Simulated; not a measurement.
Band offset of ZnSe/ZnTe (001) on ZnSe by the potential line-up, from a (001) superlattice of 6 double layers of ZnSe and 6 of ZnTe (both in the zinc blende type), in-plane lattice that of ZnSe strained by +3 %; the cell holds Zn12Se6Te6. Offsets are the edge of ZnTe less that of ZnSe.

Computed with PBE (plane waves to 420 eV, PAW). Spin–orbit coupling is left out; with elements this heavy it can move edges by tenths of an eV. Its k-point mesh 6×6×1, Fermi–Dirac width 0.01 eV.

```json
[
 {"quantity (eV)": "valence edge over the bulk's mean potential (PBE)", "ZnSe": "1.305", "ZnTe": "1.086"},
 {"quantity (eV)": "conduction edge over the same (PBE)", "ZnSe": "2.218", "ZnTe": "2.192"}
]
```

In the superlattice the mean electrostatic potential energy in ZnTe lies +0.827 eV against that in ZnSe (PBE).

Problem. Work out the offsets and the type of alignment.

Solution. Valence: 1.086 − (1.305) + (+0.827) = +0.608 eV. Conduction: 2.192 − (2.218) + (+0.827) = +0.801 eV. The junction is type II (staggered).
